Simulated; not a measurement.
Time series of an NVE run of composition Si7Ge, cell Si56Ge8, first heated far above this temperature, then brought to it [in the run: it was liquid; density 2.80 g/cm³]. These are PBE (plane waves, PAW) values and carry that method's errors. Free energies are counted from the first row's. On the run's last frame a denser k-mesh moved the forces by 0.092 eV/Å rms, the static pressure by 0.11 GPa and the free energy by 11 meV/atom, which is about how far such values are converged.

```json
[
 {"t (fs)": "0.0", "F − F0 (eV)": "0.000", "E_kin (eV)": "17.038", "P (GPa)": "0.89"},
 {"t (fs)": "120.0", "F − F0 (eV)": "0.951", "E_kin (eV)": "16.090", "P (GPa)": "-0.06"},
 {"t (fs)": "240.0", "F − F0 (eV)": "-1.226", "E_kin (eV)": "18.254", "P (GPa)": "0.46"},
 {"t (fs)": "360.0", "F − F0 (eV)": "0.971", "E_kin (eV)": "16.067", "P (GPa)": "2.00"},
 {"t (fs)": "480.0", "F − F0 (eV)": "0.478", "E_kin (eV)": "16.556", "P (GPa)": "-0.04"},
 {"t (fs)": "600.0", "F − F0 (eV)": "-0.648", "E_kin (eV)": "17.687", "P (GPa)": "0.36"},
 {"t (fs)": "720.0", "F − F0 (eV)": "0.788", "E_kin (eV)": "16.248", "P (GPa)": "-0.80"},
 {"t (fs)": "840.0", "F − F0 (eV)": "1.200", "E_kin (eV)": "15.841", "P (GPa)": "0.56"},
 {"t (fs)": "960.0", "F − F0 (eV)": "0.319", "E_kin (eV)": "16.715", "P (GPa)": "0.45"},
 {"t (fs)": "1080.0", "F − F0 (eV)": "1.315", "E_kin (eV)": "15.726", "P (GPa)": "1.09"},
 {"t (fs)": "1200.0", "F − F0 (eV)": "0.932", "E_kin (eV)": "16.107", "P (GPa)": "-0.92"},
 {"t (fs)": "1320.0", "F − F0 (eV)": "-0.249", "E_kin (eV)": "17.281", "P (GPa)": "0.62"},
 {"t (fs)": "1440.0", "F − F0 (eV)": "0.904", "E_kin (eV)": "16.133", "P (GPa)": "-1.47"},
 {"t (fs)": "1560.0", "F − F0 (eV)": "0.793", "E_kin (eV)": "16.239", "P (GPa)": "0.69"},
 {"t (fs)": "1680.0", "F − F0 (eV)": "-0.817", "E_kin (eV)": "17.850", "P (GPa)": "0.05"},
 {"t (fs)": "1800.0", "F − F0 (eV)": "0.669", "E_kin (eV)": "16.363", "P (GPa)": "-1.07"},
 {"t (fs)": "1920.0", "F − F0 (eV)": "0.791", "E_kin (eV)": "16.247", "P (GPa)": "0.18"},
 {"t (fs)": "2040.0", "F − F0 (eV)": "0.490", "E_kin (eV)": "16.550", "P (GPa)": "0.47"},
 {"t (fs)": "2160.0", "F − F0 (eV)": "-0.356", "E_kin (eV)": "17.390", "P (GPa)": "1.77"},
 {"t (fs)": "2280.0", "F − F0 (eV)": "-0.041", "E_kin (eV)": "17.078", "P (GPa)": "-0.10"},
 {"t (fs)": "2400.0", "F − F0 (eV)": "2.168", "E_kin (eV)": "14.865", "P (GPa)": "0.71"},
 {"t (fs)": "2520.0", "F − F0 (eV)": "0.797", "E_kin (eV)": "16.240", "P (GPa)": "0.80"},
 {"t (fs)": "2640.0", "F − F0 (eV)": "-0.392", "E_kin (eV)": "17.427", "P (GPa)": "-0.05"},
 {"t (fs)": "2760.0", "F − F0 (eV)": "0.907", "E_kin (eV)": "16.126", "P (GPa)": "-0.33"},
 {"t (fs)": "2880.0", "F − F0 (eV)": "0.733", "E_kin (eV)": "16.306", "P (GPa)": "0.78"},
 {"t (fs)": "3000.0", "F − F0 (eV)": "-1.352", "E_kin (eV)": "18.383", "P (GPa)": "0.07"},
 {"t (fs)": "3120.0", "F − F0 (eV)": "0.142", "E_kin (eV)": "16.900", "P (GPa)": "-0.41"},
 {"t (fs)": "3240.0", "F − F0 (eV)": "0.694", "E_kin (eV)": "16.344", "P (GPa)": "-0.21"},
 {"t (fs)": "3360.0", "F − F0 (eV)": "0.923", "E_kin (eV)": "16.118", "P (GPa)": "1.04"},
 {"t (fs)": "3480.0", "F − F0 (eV)": "0.672", "E_kin (eV)": "16.368", "P (GPa)": "-0.58"},
 {"t (fs)": "3600.0", "F − F0 (eV)": "2.136", "E_kin (eV)": "14.908", "P (GPa)": "0.70"},
 {"t (fs)": "3720.0", "F − F0 (eV)": "0.375", "E_kin (eV)": "16.662", "P (GPa)": "0.47"},
 {"t (fs)": "3840.0", "F − F0 (eV)": "0.245", "E_kin (eV)": "16.787", "P (GPa)": "-0.97"},
 {"t (fs)": "3960.0", "F − F0 (eV)": "-1.088", "E_kin (eV)": "18.121", "P (GPa)": "0.01"},
 {"t (fs)": "4080.0", "F − F0 (eV)": "1.651", "E_kin (eV)": "15.391", "P (GPa)": "1.32"},
 {"t (fs)": "4200.0", "F − F0 (eV)": "-0.830", "E_kin (eV)": "17.868", "P (GPa)": "-1.61"},
 {"t (fs)": "4320.0", "F − F0 (eV)": "1.450", "E_kin (eV)": "15.592", "P (GPa)": "0.38"},
 {"t (fs)": "4440.0", "F − F0 (eV)": "-0.697", "E_kin (eV)": "17.729", "P (GPa)": "-0.68"},
 {"t (fs)": "4560.0", "F − F0 (eV)": "0.144", "E_kin (eV)": "16.892", "P (GPa)": "-0.34"},
 {"t (fs)": "4680.0", "F − F0 (eV)": "1.476", "E_kin (eV)": "15.563", "P (GPa)": "-0.28"},
 {"t (fs)": "4800.0", "F − F0 (eV)": "0.812", "E_kin (eV)": "16.230", "P (GPa)": "-0.55"},
 {"t (fs)": "4920.0", "F − F0 (eV)": "-0.448", "E_kin (eV)": "17.483", "P (GPa)": "-0.78"},
 {"t (fs)": "5040.0", "F − F0 (eV)": "0.946", "E_kin (eV)": "16.087", "P (GPa)": "0.32"},
 {"t (fs)": "5160.0", "F − F0 (eV)": "1.186", "E_kin (eV)": "15.851", "P (GPa)": "1.50"},
 {"t (fs)": "5280.0", "F − F0 (eV)": "3.221", "E_kin (eV)": "13.822", "P (GPa)": "1.26"},
 {"t (fs)": "5400.0", "F − F0 (eV)": "-0.438", "E_kin (eV)": "17.476", "P (GPa)": "-0.86"},
 {"t (fs)": "5520.0", "F − F0 (eV)": "-0.515", "E_kin (eV)": "17.551", "P (GPa)": "0.66"},
 {"t (fs)": "5640.0", "F − F0 (eV)": "-1.647", "E_kin (eV)": "18.683", "P (GPa)": "0.59"},
 {"t (fs)": "5760.0", "F − F0 (eV)": "0.022", "E_kin (eV)": "17.011", "P (GPa)": "-0.29"},
 {"t (fs)": "5880.0", "F − F0 (eV)": "0.190", "E_kin (eV)": "16.844", "P (GPa)": "0.06"},
 {"t (fs)": "6000.0", "F − F0 (eV)": "-0.017", "E_kin (eV)": "17.054", "P (GPa)": "0.44"},
 {"t (fs)": "6120.0", "F − F0 (eV)": "0.399", "E_kin (eV)": "16.640", "P (GPa)": "-0.71"},
 {"t (fs)": "6240.0", "F − F0 (eV)": "1.003", "E_kin (eV)": "16.033", "P (GPa)": "1.49"}
]
```

**Question.** Estimate the mean temperature and pressure of the run and judge its energy conservation.

**Answer.** With 3N − 3 = 189 degrees of freedom, T = 2⟨E_kin⟩/((3N − 3)k_B) = 2035 ± 10 K over all steps; mean pressure 0.20 ± 0.09 GPa; F + E_kin drifts by 0.00 meV/atom per ps, negligible against the kinetic energy.
